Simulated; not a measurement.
Start of a relaxation of Al(As,N) alloy cell Al8As7N (zinc blende start), prepared with a machine-learned potential:

```yaml
crystal:
  lattice:
    - [0.00000, 5.56993, 5.56993]
    - [5.56993, 0.00000, 5.56993]
    - [5.56993, 5.56993, 0.00000]
  atoms:
    - { symbol: Al, position: [0.00759, 0.99747, 0.99747] }
    - { symbol: Al, position: [0.02137, 0.93590, 0.52137] }
    - { symbol: Al, position: [0.02137, 0.52137, 0.93590] }
    - { symbol: Al, position: [0.02137, 0.52137, 0.52137] }
    - { symbol: Al, position: [0.49747, 0.99747, 0.99747] }
    - { symbol: Al, position: [0.49747, 0.99747, 0.50759] }
    - { symbol: Al, position: [0.49747, 0.50759, 0.99747] }
    - { symbol: Al, position: [0.43590, 0.52137, 0.52137] }
    - { symbol: As, position: [0.11726, 0.13274, 0.13274] }
    - { symbol: As, position: [0.11726, 0.13274, 0.61726] }
    - { symbol: As, position: [0.11726, 0.61726, 0.13274] }
    - { symbol: N, position: [0.12500, 0.62500, 0.62500] }
    - { symbol: As, position: [0.62500, 0.12500, 0.12500] }
    - { symbol: As, position: [0.63274, 0.13274, 0.61726] }
    - { symbol: As, position: [0.63274, 0.61726, 0.13274] }
    - { symbol: As, position: [0.63274, 0.61726, 0.61726] }
```

Computed with PBE (plane waves to 420 eV, PAW). Spin–orbit coupling is left out. Its k-point mesh 4×4×4, Fermi–Dirac width 0.01 eV.

Held fixed: nothing of the cell; free forces relaxed under 0.03 eV/Å.

Q: What does it relax into, and how much energy is released?

A: The energy falls by 0.299 eV, and the end has space group F-43m, which the start had and the run cannot lower.

```yaml
crystal:
  lattice:
    - [0.00000, 5.55756, 5.55756]
    - [5.55756, 0.00000, 5.55756]
    - [5.55756, 5.55756, 0.00000]
  atoms:
    - { symbol: Al, position: [0.00355, 0.99882, 0.99882] }
    - { symbol: Al, position: [0.01673, 0.94980, 0.51673] }
    - { symbol: Al, position: [0.01673, 0.51673, 0.94980] }
    - { symbol: Al, position: [0.01673, 0.51673, 0.51673] }
    - { symbol: Al, position: [0.49882, 0.99882, 0.99882] }
    - { symbol: Al, position: [0.49882, 0.99882, 0.50355] }
    - { symbol: Al, position: [0.49882, 0.50355, 0.99882] }
    - { symbol: Al, position: [0.44980, 0.51673, 0.51673] }
    - { symbol: As, position: [0.12208, 0.12792, 0.12792] }
    - { symbol: As, position: [0.12208, 0.12792, 0.62208] }
    - { symbol: As, position: [0.12208, 0.62208, 0.12792] }
    - { symbol: N, position: [0.12500, 0.62500, 0.62500] }
    - { symbol: As, position: [0.62500, 0.12500, 0.12500] }
    - { symbol: As, position: [0.62792, 0.12792, 0.62208] }
    - { symbol: As, position: [0.62792, 0.62208, 0.12792] }
    - { symbol: As, position: [0.62792, 0.62208, 0.62208] }
```
